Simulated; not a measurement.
## ZrC: response to strain

Base system: ZrC in the rock salt structure (space group Fm-3m, No. 225; relaxed with 0.1 eV smearing).

```
CELL_PARAMETERS angstrom
      0.00000     2.33454     2.33454
      2.33454     0.00000     2.33454
      2.33454     2.33454     0.00000
ATOMIC_POSITIONS crystal
  Zr 0.00000 0.00000 0.00000
  C  0.50000 0.50000 0.50000
```

Cartesian axes are those of the cell as printed.

Strains are applied to the cell and any free atomic positions relax.

All numbers come from PBEsol, spin-orbit coupling left out.

Candidates:
(a) uniaxial strain ε_zz = −3.00 %
(b) uniaxial strain ε_zz = −2.00 %
(c) uniaxial strain ε_zz = −1.00 %

Notes on the quantities. energy relative to the base: free energy F.

Order them by energy relative to the base, lowest first.

(c) uniaxial strain ε_zz = −1.00 % (+2.0 meV/atom), (b) uniaxial strain ε_zz = −2.00 % (+8.5 meV/atom), (a) uniaxial strain ε_zz = −3.00 % (+20 meV/atom)

Whether these cells are dynamically stable was not tested. The final runs are not spin-polarised.
